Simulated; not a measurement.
L1₀ (CuAu-type) TiAl was calculated with r²SCAN (plane waves, PAW).

Numerical settings: plane-wave cutoff 600 eV, 22×22×16 k mesh (along the axes of the cell as run), Fermi–Dirac smearing of width 0.042 eV, no spin polarisation, scalar-relativistic PAW data made under PBE.

Computed at the level's own relaxed cell.

```
CELL_PARAMETERS angstrom
      2.81180     0.00000     0.00000
      0.00000     2.81180     0.00000
      0.00000     0.00000     4.06238
ATOMIC_POSITIONS crystal
  Ti 0.00000 0.00000 0.00000
  Al 0.50000 0.50000 0.50000
```

Give the elastic tensor (Voigt notation, GPa, ions relaxed, in the Cartesian axes of the cell as printed).


```
  210.7    66.5    87.3     0.0     0.0     0.0
   66.5   210.7    87.3     0.0     0.0     0.0
   87.3    87.3   185.4     0.0     0.0     0.0
    0.0     0.0     0.0   124.3     0.0     0.0
    0.0     0.0     0.0     0.0   124.3     0.0
    0.0     0.0     0.0     0.0     0.0    50.9
```

Measured, for comparison: elastic constant C11 187 GPa, elastic constant C12 75 GPa, elastic constant C44 109 GPa, elastic constant C33 183 GPa (0 K, extrapolated to 0 K, Ti-56 at.% Al crystal; axes of the face-centred tetragonal cell; as tabulated in Qi et al. (2023), arXiv:2305.11825). The a axes of the face-centred cell lie along the diagonals of the square base of the cell printed above, so the measured C11 and C12 can't be compared directly with the C11 and C12 of this tensor. C33 and C44 are the same in both sets of axes. Computed less measured: elastic constant C44 +14 %, elastic constant C33 +1 %.

The computed numbers hold no vibrational or temperature effects.
